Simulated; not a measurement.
# Ru on the (0001) surface of 4H silicon carbide (H on every top atom; a constructed slab, bottom: 1 H on 1 bottom sites), one in a cell of 33 Å², started at the site 'hollow H-H-H over C at depth 7.2 Å'

Method: PBE (plane waves to 420 eV, PAW).

Model: 41-atom slab, 10.8 Å thick at the start with caps and adatoms under the adsorbate (thin: gaps and levels are the slab's own), 4x4x1 mesh, Fermi-Dirac 0.01 eV, dipole correction, 20 atoms held, the rest relaxed; symmetry of the start imposed; spin-polarised, ending with about 2.0 μB a cell; orders that need a larger cell were not tried, no spin-orbit, no U, no dispersion correction. At the end it is bonded to 3 H + 3 Si. In PBE it is, or lies within 0.03 eV of, the lowest of the starts that converged.

```
Item                                                                                                                    Value
--------------------------------------------------------------------------------------  -------------------------------------
adsorption energy against an atom of hcp Ru                                                                     90.1 kcal/mol
change of the step from the bottom to the top vacuum level, against the clean slab                                   -0.71 eV
energy released by relaxation                                                                                         0.98 eV
height of the binding atom over the mean of the host atoms within 0.3 Å of the top one                             0.584 bohr
magnetic moment of the cell                                                                                           2.00 μB
nearest host atoms of the binding atom                                                  H at 1.77 Å, H at 1.77 Å, H at 1.77 Å
largest move of a host atom                                                                                            0.23 Å
cost                                                                                    about 8 core-minutes (a rough figure)
```

A negative adsorption energy means that the adsorbate is more stable on the surface than in its reference.
